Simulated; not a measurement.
MoS2 (P-6m2, No. 187, 9 atoms in the cell; start mp-1025874; a measured phase of this formula has another space group)

All values below come from PBEsol (plane waves, PAW).

Settings: plane-wave cutoff 520 eV, 12×12×2 k mesh (along the axes of the cell as run), Fermi–Dirac smearing 0.01 eV, no spin polarisation, scalar-relativistic PAW data made under PBE.

Cell (relaxed at this level):

```xyz
9
Lattice="3.1411 0.0000 0.0000 -1.5705 2.7202 0.0000 0.0000 0.0000 28.0156" Properties=species:S:1:pos:R:3 pbc="T T T"
Mo     1.5705     0.9067     0.0000
Mo     0.0000     1.8135    21.7275
Mo     0.0000     1.8135     6.2881
S      0.0000     1.8135     1.5591
S      0.0000     1.8135    26.4564
S      1.5705     0.9067    23.2868
S      1.5705     0.9067     4.7287
S      1.5705     0.9067     7.8460
S      1.5705     0.9067    20.1695
```

```yaml
band_gap: 1.18 eV
smallest_direct_gap_on_the_k_points_sampled: 1.76 eV
direct gap at Γ: 2.39 eV
```

Note: the cell holds a stack of three MoS2 layers with a wide vacuum between it and its periodic images, so the gaps are those of a trilayer, not of bulk MoS2. The level has no dispersion term, so the spacing of the layers within the stack can be off.

Spin–orbit coupling is not included.

The computed numbers hold no vibrational or temperature effects.

A start named mp-… is a Materials Project structure, which need not be a measured phase.
